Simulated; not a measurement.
The starting structures come from a database of crystals and need not be the phases stable at ambient conditions.

Tunnelling through a barrier is set by its complex band structure: the current falls as exp(−2κd) with the smallest κ.

Given:

```xyz
2
Lattice="5.2201 0.0000 0.0000 0.0000 5.2201 0.0000 2.6100 -2.6100 3.6912" Properties=species:S:1:pos:R:3 pbc="T T T"
Rb     0.0000     0.0000     0.0000
I      2.6100     2.6100     0.0000
```

The cell is taken as given.

Transport runs along the normal of the first two printed cell vectors, the (001) plane of the conventional cell.

The gap is the functional's own. No spin-orbit coupling. Mid-gap values are those at the computed energy nearest the middle.

**Question.** Predict the band gap and the smallest decay constant κ at mid-gap from the program with r2SCAN.

**Answer.** Gap 4.47 eV on a 8×8×8 mesh; κ = 0.306 1/Å, at the zone centre.
